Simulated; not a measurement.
A computed series for Cs2AgBiBr6: pressure series

Base system: Cs$_{2}$AgBiBr$_{6}$ (space group Fm-3m, No. 225; a = 11.343 Å).

Cell and atoms are relaxed at each pressure within the cubic Fm-3m structure.

All numbers come from r2SCAN, scalar-relativistic without spin-orbit coupling.

Computed cases, in order: pressure −2 GPa; pressure −1 GPa; 0 GPa (base); pressure 1.8 GPa; pressure 4.2 GPa; pressure 9 GPa; pressure 18 GPa; pressure 30 GPa; pressure 45 GPa; pressure 60 GPa.

Q: Between which two neighbouring cases does the band gap open or close?

A: Between pressure 45 GPa (0.25 eV) and pressure 60 GPa (zero). The whole series: pressure −2 GPa: 1.88 eV; pressure −1 GPa: 1.76 eV; 0 GPa (base): 1.67 eV; pressure 1.8 GPa: 1.56 eV; pressure 4.2 GPa: 1.43 eV; pressure 9 GPa: 1.24 eV; pressure 18 GPa: 0.95 eV; pressure 30 GPa: 0.62 eV; pressure 45 GPa: 0.25 eV; pressure 60 GPa: zero.

A case with no gap was solved on a k-mesh chosen for an insulator, which is coarse for it. Spin-orbit coupling, missing from the scalar runs, can matter with Bi. Load acts through the strain it causes; cell and atoms are relaxed under it. Stability against distortions was not tested. Competing high-pressure phases were not computed. The final runs are not spin-polarised. The zero or small gap of Cs2AgBiBr6 under pressure 45 GPa and Cs2AgBiBr6 under pressure 60 GPa can change with the level of theory.
